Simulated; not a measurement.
# Response to strain in Rh

Take Rh in the fcc (Cu type) structure (space group Fm-3m, No. 225; a = 3.832 Å; relaxed with 0.1 eV smearing) as the base. Axes: x, y, z lie along the cube axes.

Strains are applied to the cell and any free atomic positions relax; under biaxial strain the out-of-plane vector relaxes too.

Levels (PAW): PBE (420 eV, no SOC); r2SCAN (500 eV, no spin-orbit coupling).

The base cell above is that of PBE; each level relaxes its own structures.

Notes on the quantities. pressure: mean of the normal stresses, compression positive.

```tsv
case	pressure, PBE	pressure, r2SCAN
biaxial strain +0.57 %, plane normal [001], relaxed out of plane	-1.6 GPa	___
biaxial strain +2.53 %, plane normal [001], relaxed out of plane	-6.2 GPa	-6.8 GPa
biaxial strain −1.10 %, plane normal [110], relaxed out of plane	4.1 GPa	___
isotropic strain −1.48 %	12.8 GPa	___
isotropic strain −0.79 %	6.4 GPa	7.1 GPa
isotropic strain +1.13 %	-7.9 GPa	-8.6 GPa
isotropic strain +4.03 %	-22.1 GPa	___
uniaxial strain ε_xx = +3.24 %	-7.3 GPa	-8.1 GPa
uniaxial strain ε_zz = −2.01 %	5.5 GPa	6.1 GPa
tensor shear ε_xy = +0.27 %	0.0 GPa	0.0 GPa
tensor shear ε_yz = +0.42 %	0.0 GPa	___
strain tensor (xx, yy, zz, yz, xz, xy) = (+0.13, −0.36, −2.64, −0.50, +0.45, −1.31) %	8.4 GPa	___
```

### Question
Complete the table.

### Answer

- biaxial strain +0.57 %, plane normal [001], relaxed out of plane, pressure, r2SCAN: -1.7 GPa
- biaxial strain −1.10 %, plane normal [110], relaxed out of plane, pressure, r2SCAN: 4.4 GPa
- isotropic strain −1.48 %, pressure, r2SCAN: 14.0 GPa
- isotropic strain +4.03 %, pressure, r2SCAN: -24.3 GPa
- tensor shear ε_yz = +0.42 %, pressure, r2SCAN: 0.0 GPa
- strain tensor (xx, yy, zz, yz, xz, xy) = (+0.13, −0.36, −2.64, −0.50, +0.45, −1.31) %, pressure, r2SCAN: 9.2 GPa

The two levels differ by at most about 2.2 GPa. They put the cases in the same order.

Stability against distortions was not tested. All final runs are without spin polarisation. Rh lies near a magnetic instability that expansion can trigger; it was not tested.
